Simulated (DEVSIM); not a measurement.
System: TaN/Al2O3/p-In0.53Ga0.47As capacitor, at 400 K.

```tsv
layer (left to right)	material	thickness (nm)	Na (cm⁻³)
1	Al2O3	29.0	-
2	In0.53Ga0.47As	3800	2.2e16
```

Metal gate on the left, work function 4.4 eV. Fixed charge at the semiconductor interface -5.9e10 cm⁻² (in units of +e); interface traps 6.7e10 cm⁻² eV⁻¹, uniform in energy, neutral level at 0.3 of the gap above the valence band.

Constants are typed, rounded textbook-type inputs, not results; the design itself was drawn at random and stands for no fabricated device. Values at 300 K; Nc and Nv go as T^1.5, mobilities as T to minus their exponent, the gap by Varshni's rule with the affinity fixed.

| parameter | Al2O3 | In0.53Ga0.47As |
|---|---|---|
| gap (eV) | 6.8 | 0.74 |
| affinity (eV) | 1.35 | 4.51 |
| permittivity | 9 | 13.9 |
| Nc (cm⁻³) | - | 2.1e17 |
| Nv (cm⁻³) | - | 7.7e18 |
| Varshni α (eV/K) | - | 0.00035 |
| Varshni β (K) | - | 190 |

DEVSIM, 1D Poisson equation in equilibrium, Boltzmann statistics, complete ionisation; no quantum confinement or tunnelling. Metal contacts follow the ideal Schottky-Mott rule: no Fermi-level pinning, no interface dipoles.

**Question.** Give the band bending (positive: bands bend down) and minority sheet density.

**Answer.** 
```json
[
 {"Vg (V)": "-2.2", "ψs (V)": "-0.214", "minority carriers (cm⁻²)": "< 1e8"},
 {"Vg (V)": "-1.9", "ψs (V)": "-0.199", "minority carriers (cm⁻²)": "< 1e8"},
 {"Vg (V)": "-1.6", "ψs (V)": "-0.180", "minority carriers (cm⁻²)": "< 1e8"},
 {"Vg (V)": "-1.3", "ψs (V)": "-0.154", "minority carriers (cm⁻²)": "< 1e8"},
 {"Vg (V)": "-1", "ψs (V)": "-0.116", "minority carriers (cm⁻²)": "< 1e8"},
 {"Vg (V)": "-0.7", "ψs (V)": "-0.049", "minority carriers (cm⁻²)": "< 1e8"},
 {"Vg (V)": "-0.4", "ψs (V)": "0.086", "minority carriers (cm⁻²)": "< 1e8"},
 {"Vg (V)": "-0.1", "ψs (V)": "0.286", "minority carriers (cm⁻²)": "8.8e8"},
 {"Vg (V)": "0.2", "ψs (V)": "0.469", "minority carriers (cm⁻²)": "1.0e11"}
]
```
